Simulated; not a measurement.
**Effect of biaxial strain +1.15 %, plane normal [111], relaxed out of plane on Pt**

The parent structure is Pt in the fcc (Cu type) structure (space group Fm-3m, No. 225; a = 3.972 Å; relaxed with 0.1 eV smearing). Axes: x, y, z lie along the cube axes.

The change: tensile biaxial strain of 1.15 % in the plane normal to [111], as in epitaxy on a mismatched substrate; the out-of-plane cell vector and the atoms relax.

Method: DFT with PBE, PAW potentials and a 420 eV plane-wave cutoff, without spin-orbit coupling, earlier PAW set. k-mesh 28×28×28 (Γ-centred); smearing 0.1 eV (Fermi–Dirac).

```csv
quantity,base,changed,shift
volume per atom,15.66 Å³,15.82 Å³,+0.16 Å³
shortest interatomic distance,2.809 Å,2.795 Å,-0.0132 Å
energy relative to the base (free energy F),0 meV/atom,+3.9 meV/atom,+3.9 meV/atom
"pressure (mean of the normal stresses, compression positive)",0.0 GPa,-2.2 GPa,-2.2 GPa
band gap,zero,zero,–
out-of-plane strain,–,-1.29 %,–
ratio −ε⊥/ε∥,–,1.12,–
mean in-plane stress (compression positive),–,-3.3 GPa,–
```

Cost of the whole job for the changed cell (relaxation, final SCF and bands): around 3 core-minutes (rough).

Stability against distortions was not tested. All final runs are without spin polarisation.
